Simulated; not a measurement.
Input and output of a self-consistent single point for La₂ZnRhO₆ (P1, 20 atoms in the cell) (unnamed code).

Computed with LDA (PW92), default PAW files made with PBE (plane waves; the unnamed code).

```xyz
20
Lattice="5.5840 0.0000 0.0000 0.0000 5.6590 0.0000 -5.5840 0.0000 7.9140" Properties=species:S:1:pos:R:3 pbc="T T T"
O      1.1477     4.4860     0.3491
O      1.6223     1.5993     3.6195
O     -1.1454     1.1972     7.5337
O     -1.6915     4.0588     4.3426
O      1.7173     1.6631     0.2919
O      1.1169     4.4541     3.6579
O     -1.6028     4.0099     7.5989
O     -1.1447     1.1086     4.2463
Zn     2.7473    -0.0871     0.0072
Zn     0.0432     2.8673     3.9453
La    -2.7093     2.5768     6.0201
La    -0.0404     5.4531     5.9067
La     2.7149     3.0612     1.9356
La     0.0375     0.2276     1.9799
Rh    -0.0296     2.8155     0.0464
Rh    -2.6889     0.0265     3.9626
O     -3.3109     0.1693     5.9107
O      0.5446     2.9561     5.9475
O      3.1974     5.5774     1.9695
O     -0.5256     2.7103     1.9548
```

Reference input (self-consistent single point, DFT, LDA (PW92), plane waves, default PAW files made with PBE): kpoints.mp_grid.grid = 5 4 3; hamiltonian.xc = lda; hamiltonian.pseudopotentials = {kind: paw} (the program's default PAW files); scf.occupations.method = cold; scf.occupations.width = 0.0037 Ry. This run's input differs from it in these lines:

Unnamed-code input:
```diff
@@ -33,3 +33,3 @@
 scf:
-  occupations: { method: cold, width: 0.0037 Ry }
+  occupations: { method: cold, width: 0.0073 Ry }
 output:
```

Log, with long lists cut:

```
SCF iter   1: F=—  HF=-50033.299669 eV  |F-HF|=—  |Δ(HF+E_count)|=         —  Δρ=2.30e-2  dr2=1.47e0  ethr=1.77e-3  ⟨swp⟩=4.0  Hψ=11402  notcnv=0  defer=1
all-band conjugate gradients solve this SCF's bands
preconditioner: auto → Kerker (q_TF=auto, 2.568 Å⁻¹)
SCF iter   2: F=—  HF=-50033.099910 eV  |F-HF|=—  |Δ(HF+E_count)|=   2.00e-1  S|Δr|=    0.00e0  Δρ=6.47e-3  dr2=1.17e-1  ethr=8.47e-4  ⟨swp⟩=2.1  Hψ=4899  notcnv=0  defer=465
   [... lines left out ...]
SCF iter  10: F=—  HF=-50033.080590 eV  |F-HF|=—  |Δ(HF+E_count)|=   5.92e-7  S|Δr|=    0.00e0  Δρ=1.08e-5  dr2=7.42e-7  ethr=3.16e-9  ⟨swp⟩=2.4  Hψ=4242  notcnv=0  defer=465
SCF iter  11: F=—  HF=-50033.080590 eV  |F-HF|=—  |Δ(HF+E_count)|=   1.29e-7  S|Δr|=    0.00e0  Δρ=5.62e-6  dr2=1.04e-7  ethr=4.27e-10  ⟨swp⟩=2.4  Hψ=4469  notcnv=0  defer=465
SCF iter  12: F=-50033.080590 eV  HF=-50033.080590 eV  |F-HF|=1.75e-8  |Δ(HF+E_count)|=   1.76e-8  S|Δr|=    0.00e0  Δρ=2.58e-6  dr2=2.19e-8  ethr=5.75e-11  ⟨swp⟩=14.8  Hψ=17142  notcnv=0
SCF 1 converged in 12 iterations: F = -50033.080590 eV  dr2 = 2.19e-8
Stability not checked (fill_not_monotonic)
Free energy (F): -50033.080590 eV
Internal energy: -50033.099205 eV  (E = F + TS)
E sigma→0 (E₀):  -50033.086795 eV
Entropy (-TS):   0.018615 eV (0.931 meV/atom)
Fermi energy:    11.639935 eV
--- Forces (eV/Å), atoms counted from 1 ---
  atom   1  O     -0.89143694    -0.84177225     0.32230096
  atom   2  O      0.78954694    -0.33867107    -0.39197548
  atom   3  O      0.38207687     0.25921396     0.14922963
  atom   4  O      0.36881565    -0.27096776     0.12726356
   [... lines left out ...]
  atom  20  O      0.07332961    -0.17139613     0.06299196
--- Stress (GPa, compression-positive) ---
       -8.860233       0.284170       0.437502
        0.284172      -8.683382       0.034310
        0.437501       0.034312      -9.487461
  P = ⅓ Tr σ = -9.0104 GPa (-90.104 kbar)
  The stress holds the Pulay correction. Without it, at fixed plane waves, as pw.x and ABINIT print it: P = -9.8430 GPa
```

The run converged in 12 iterations. Against the reference run the free energy stays essentially unchanged (within 1 meV/atom), the pressure moves little (-8.99 to -9.01 GPa) and the largest force goes from 3.768 to 3.742 eV/Å.

The starting cell comes from a database of published, mostly measured structures (it also holds non-ambient and calculated ones), without a prior relaxation at this level. Its atoms were displaced at random from the sites of space group no. 14. Spin polarisation is off. With a pressure of about -9 GPa the cell is away from its equilibrium volume at this level. Forces in this geometry exceed 1 eV/Å. The unnamed code's pressure includes its estimate of the finite-basis (Pulay) stress. Without the estimate this run gives -9.84 GPa.

Cost on one core of a shared machine: roughly 2 min.
